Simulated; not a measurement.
CdTe (zinc blende, F-43m), quasi-harmonic approximation with LDA density-functional theory (plane waves, PAW). Dynamical quadrupoles are not included, which affects long acoustic waves in this non-centrosymmetric crystal.

| T (K) | α_L (10⁻⁶/K) | C_P (J/mol/K) | bulk modulus B_T (GPa) | γ |
|---|---|---|---|---|
| 100 | 2.3 | 40.3 | 45.0 | 0.31 |
| 300 | 5.2 | 48.7 | 42.8 | 0.54 |
| 450 | 5.8 | (withheld) | 41.1 | 0.58 |
| 650 | (withheld) | 50.0 | 39.0 | 0.61 |
| 750 | 6.8 | 50.2 | 37.9 | 0.62 |
| 900 | 7.3 | 50.4 | 36.4 | 0.64 |
| 950 | 7.5 | 50.5 | 35.9 | 0.65 |
| 1000 | 7.6 | 50.6 | 35.4 | 0.66 |

### Question
Fill in the missing entries.

### Answer

- 450, C_P (J/mol/K): 49.5
- 650, α_L (10⁻⁶/K): 6.4

Whether this phase is the stable one at each condition was not tested.

The program is a quantum-chemistry and plane-wave code.
